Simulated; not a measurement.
Uncharged defects in Nb (bcc)

Each row is a formation energy against the perfect crystal and the reservoirs in brackets; V_X is an empty X site, X_Y an X atom on a Y site, X_i an atom off the sites. Values in eV.

All numbers come from an electronic-structure code, plane waves with PAW, its PAW set soft_1, cutoff 420 eV, 500 eV for r2SCAN. The structures are at rest with PBE, within the held lattices; other levels are single points on them. Neutral cells; Fermi-Dirac smearing of at most 0.10 eV in the solids, energies taken to zero width. The lattices are those relaxed with PBE, so at other levels the solids can be strained, which adds to the spread. Larger cells are relaxed from a start prepared with the learned potential CHGNet, on a coarser mesh till forces fall under 0.03 eV/Å, which some starts already meet. A dispersion term (D3(BJ), or D4 for r2SCAN) was computed beside these levels and is taken off wherever the name lacks it. Space groups of crystals are read within 0.01 Å. No zero-point or thermal terms. The structures are the rest points that the relaxations reached, not proven lowest. No Hubbard U is applied. Values are for these cell sizes. For some rows: mesh and cell size may move defect energies by 0.1 eV or more. For some rows: the cell is small for its defects, so this is an ordered compound on the host's lattice rather than an isolated defect. For some rows a cell is symmetric and got no random move, so less symmetric positions weren't tried.

| system | PBE | r2SCAN | RPBE |
|---|---|---|---|
| H_i (54 sites; H_i amid 4 Nb; H2 (gas)) | -0.40 | -0.51 | -0.22 |
| O_i (8 sites; O_i amid 6 Nb; O2 (gas)) | -3.00 | … | -2.51 |
| H_i (64 sites; H_i amid 4 Nb; H2 (gas)) | -0.39 | -0.50 | -0.21 |
| Nb_i (16 sites; Nb_i amid 9 Nb) | 6.47 | 6.18 | 6.89 |

### Question
Some entries are withheld; supply them.

### Answer

- O_i (8 sites; O_i amid 6 Nb; O2 (gas)), r2SCAN: -3.63
